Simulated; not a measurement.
The reference is NaF in the rock salt structure (space group Fm-3m, No. 225; a = 4.7012 Å). Axes: x, y, z lie along the cube axes.

Computed with PBE, PAW, 420 eV (no spin-orbit coupling).

Before the change:

```
Property            Result
-------------  -----------
Pressure          0.0 kbar
Gap character  direct at Γ
```

Perturbation: the cell is compressed by 1.00 % along z with no lateral relaxation, atoms relaxed at fixed cell.

Problem. What happens to the pressure, energy relative to the base and gap character?

Solution. The pressure (mean of the normal stresses, compression positive) goes from zero to 4.7 kbar; the energy grows by 0.4 meV/atom; the gap character stays direct at Γ.

The cells carry an imposed strain or load. Stability against distortions was not tested. Labels are those of the standard path for the cell's own space group.
